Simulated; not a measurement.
Thickness series in HfC

Take HfC in the rock salt structure (space group Fm-3m, No. 225) as the base.

```yaml
crystal:
  lattice:
    - [0.00000, 2.32577, 2.32577]
    - [2.32577, 0.00000, 2.32577]
    - [2.32577, 2.32577, 0.00000]
  atoms:
    - { symbol: C, position: [0.00000, 0.00000, 0.00000] }
    - { symbol: Hf, position: [0.50000, 0.50000, 0.50000] }
```

Cartesian axes are those of the cell as printed.

Free-standing slabs (2 atom(s) a layer) normal to the z axis with 15 Å of vacuum; in-plane cell held at bulk.

Computed with an electronic-structure code, PBE, PAW, cutoff 420 eV, no spin-orbit coupling.

Notes on the quantities. excess energy per area of both faces: slab less bulk energy over the cell's area: twice a surface energy; uncertain by up to 0.2 J/m²; layer's space group: with vacuum.

| change | thickness between the outermost nuclei | excess energy per area of both faces | shortest interatomic distance | layer's space group |
|---|---|---|---|---|
| base | – | – | 2.326 Å | – |
| 1 layer | – | – | 2.326 Å | P4/mmm (No. 123) |
| 2 layers | 2.24 Å | 3.67 J/m² | 2.214 Å | P4/nmm (No. 129) |
| 3 layers | 4.63 Å | 3.5 J/m² | 2.238 Å | P4/mmm (No. 123) |
| 4 layers | 6.98 Å | 3.5 J/m² | 2.233 Å | P4/nmm (No. 129) |
| 5 layers | 9.31 Å | 3.5 J/m² | 2.228 Å | P4/mmm (No. 123) |
| 6 layers | 11.64 Å | 3.4 J/m² | 2.224 Å | P4/nmm (No. 129) |
| 7 layers | 13.97 Å | 3.4 J/m² | 2.224 Å | P4/mmm (No. 123) |

Slab and bulk use different k-meshes, which limits the precision of the excess energy. No phonon test of stability was made. All final runs are without spin polarisation.
